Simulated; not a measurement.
**How far PBE and PBEsol part for CsSnI3**

Start from CsSnI$_{3}$ in the cubic perovskite structure (space group Pm-3m, No. 221; a = 6.2713 Å).

(Cell as relaxed with PBE.)

Levels (PAW): PBE (420 eV, without spin-orbit coupling); PBEsol (420 eV, no spin-orbit coupling).

Each level relaxes its own structure.

| quantity | PBE | PBEsol |
|---|---|---|
| volume per atom | 49.33 Å³ | … |
| lattice parameter a | 11.851 bohr | … |
| band gap | 0.45 eV | … |
| gap character | direct at R | … |

Given the PBE results, estimate those of PBEsol.


- volume per atom, PBEsol: 46.08 Å³
- lattice parameter a, PBEsol: 11.585 bohr
- band gap, PBEsol: 0.10 eV
- gap character, PBEsol: direct at R

PBE's volume per atom lies 3.25 Å³ above PBEsol's (7.1 %); PBE's lattice parameter a lies 0.266 bohr above PBEsol's (2.3 %); PBE's band gap lies 0.35 eV above PBEsol's; the two agree on the gap character. Neither level is exact; PBEsol is the comparison here, not a measurement.

With I present, leaving out spin-orbit coupling can change the band edges. Whether these cells are dynamically stable was not tested. Many cubic perovskites are stable only at high temperature; tilts and polar distortions were not tested. A zero or small gap of CsSnI3 can be the functional's error rather than a property of the material.
